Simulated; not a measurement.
## CoGe2: pressure series

Start from CoGe₂ (space group Cmce, No. 64; non-magnetic; a cell from a computed database, its experimental status unchecked).

```xyz
12
Lattice="5.3784 -2.7960 0.0000 5.3784 2.7960 0.0000 0.0000 0.0000 5.5901" Properties=species:S:1:pos:R:3 pbc="T T T"
Co     1.2559     0.0000     2.7951
Co     9.5010     0.0000     2.7951
Co     4.1225     0.0000     0.0000
Co     6.6343     0.0000     0.0000
Ge     5.3784     1.9081     0.8864
Ge     5.3784    -1.9081     4.7037
Ge     5.3784     0.8879     3.6815
Ge     5.3784    -0.8879     1.9086
Ge     8.0677     1.3875     1.3975
Ge     2.6892    -1.3875     4.1926
Ge     8.0677    -1.3875     4.1926
Ge     2.6892     1.3875     1.3975
```

Cell and atoms are relaxed at each pressure.

Level of theory: Kohn–Sham DFT with the PBEsol functional, run with PAW and 420 eV plane waves, no spin-orbit coupling.

```tsv
pressure (GPa)	volume per atom (Å³/atom)
-2	14.209
-1	14.107
0	14.011
0.3	13.982
0.7	13.945
1.5	?
3	13.740
7.5	13.383
10	13.205
```

Task: Fit the third-order Birch–Murnaghan form P(V) = (3B₀/2)[(V₀/V)^(7/3) − (V₀/V)^(5/3)]·[1 + (3/4)(B₀′ − 4)((V₀/V)^(2/3) − 1)] (squares taken in P) to the rows shown and predict the withheld row.

Result: Least squares on the printed values gives V₀ = 14.011 Å³/atom, B₀ = 147 GPa, B₀′ = 4.7; this predicts 13.872 Å³/atom, and the run gives 13.871 Å³/atom, in agreement.

Load acts through the strain it causes; cell and atoms are relaxed under it. Stability against distortions was not tested. No other phases were tried under pressure. Seeded moments were not kept for the base. All final runs are without spin polarisation.
